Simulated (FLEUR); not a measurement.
Input and output of a self-consistent single point for TiN₂ (I4/mcm, 6 atoms in the cell) (FLEUR).

Level of theory: FLEUR with LDA (Perdew-Zunger), all-electron FLAPW (FLEUR), scalar-relativistic valence.

```
TiN2
1.0
   -2.17406     2.17406     2.66190
    2.17406    -2.17406     2.66190
    2.17406     2.17406    -2.66190
Ti N
2 4
Direct
  0.25000   0.25000   0.00000
  0.75000   0.75000   0.00000
  0.11252   0.38748   0.50000
  0.88748   0.61252   0.50000
  0.38748   0.88748   0.27496
  0.61252   0.11252   0.72504
```

Reference input (self-consistent single point, DFT, PBEsol, all-electron FLAPW (FLEUR), scalar-relativistic valence): Kmax = 4.8 1/bohr; GmaxXC = 14.4 1/bohr; xcFunctional = PBEs; jspins = 1; l_soc = F; mode = hist; fermiSmearingEnergy = 0.00367493 Htr; mesh (inpgen div1-3) = 9 9 9; inpgen gamma flag = false; Gmax = 14.4 1/bohr; numbands = 0; maxIterBroyd = 99. This run's input differs from it in these lines:

```diff
@@ -18,3 +18,3 @@
 &comp jspins=1 /
-&exco xctyp='PBEs' /
+&exco xctyp='pz' /
 &kpt div1=9 div2=9 div3=9 /
@@ -31,3 +31,3 @@
       <coreElectrons ctail="T" frcor="F" kcrel="0" coretail_lmax="0"/>
-      <xcFunctional name="PBEs" relativisticCorrections="F"/>
+      <xcFunctional name="pz" relativisticCorrections="F"/>
       <magnetism jspins="1"/>
```

Log, with long lists cut:

```
 Iteration:     1   Distance:      28.94277373 me/bohr^3
 Iteration:     2   Distance:      23.11975595 me/bohr^3
 Iteration:     3   Distance:      10.35058623 me/bohr^3
 Iteration:     4   Distance:      10.62671432 me/bohr^3
 Iteration:     5   Distance:       2.60360312 me/bohr^3
   [... 8 lines left out ...]
 Iteration:    14   Distance:       0.00017710 me/bohr^3
 Iteration:    15   Distance:       0.00004562 me/bohr^3
 Iteration:    16   Distance:       0.00001106 me/bohr^3
 Iteration:    17   Distance:       0.00000035 me/bohr^3
 Reset of history
 Run finished successfully
 Stop message:
   Structural relaxation: new displacements generated

[file out, last iteration]
             iter=     18
[...]
          total density-effective poten   -3.0275333888E+03
          total charge density-energy d   -1.0665588054E+02
 Updated energy parameters for spin:           1
[...]
 fermi energy and band-weighting factors:
    0.805424    0.805937

[...]
FERMIE:
          first approx. to ef    (T=0)  :   0.441762 htr   (energy of the highest occ. eigenvalue)
          number of occ. states  (T=0)  :       1650
          first approx. to seigv (T=0)  : -10.723837 htr
          sum of weights of occ. states :  22.001372
          sum of semicore charge        :   0.000000 e
FERHIS:  Fermi-Energy by histogram:
          bandgap                     :   0.000858 htr
   [... lines left out ...]
          charge neutrality (T=0)     :   0.002743    (zero if the highest occ. eigenvalue is "entirely" occupied)
     EF_NEWTON:  Adjust Fermi-Energy by Newton-Method.
 Direct bandgap for spin            1 :    2.2317166710122738E-002  Htr
 ---->    free energy=                     -1921.7456784261 htr
   [... lines left out ...]
      extrapolation for T->0
 ---->    total electron energy=           -1921.7451116254 htr
 ***** TOTAL FORCES ON ATOMS *****
 TOTAL FORCE FOR ATOM TYPE=  1  X=  0.000   Y=  0.000   Z=  2.515
                       FX_TOT= 0.000000 FY_TOT= 0.000000 FZ_TOT= 0.000000
 TOTAL FORCE FOR ATOM TYPE=  2  X=  3.184   Y=  0.925   Z=  0.000
                       FX_TOT= 0.001401 FY_TOT=-0.001401 FZ_TOT= 0.000000
```

The run converged in 17 iterations. FLEUR gives forces in its relaxation mode, with a further iteration, so its stop message speaks of a relaxation. 

The starting cell comes from a database of computed structures (which also holds hypothetical and non-ambient phases and stackings), without a prior relaxation at this level. Spin polarisation is off, so a magnetic state, if there is one, cannot be reached. Values depend on the basis (sphere radii, cutoffs, local orbitals), which need not be converged. The log's line on a gap gives a spacing of levels on this mesh, which the program prints for metals too.

Cost on one core of a shared machine: roughly 4 min.
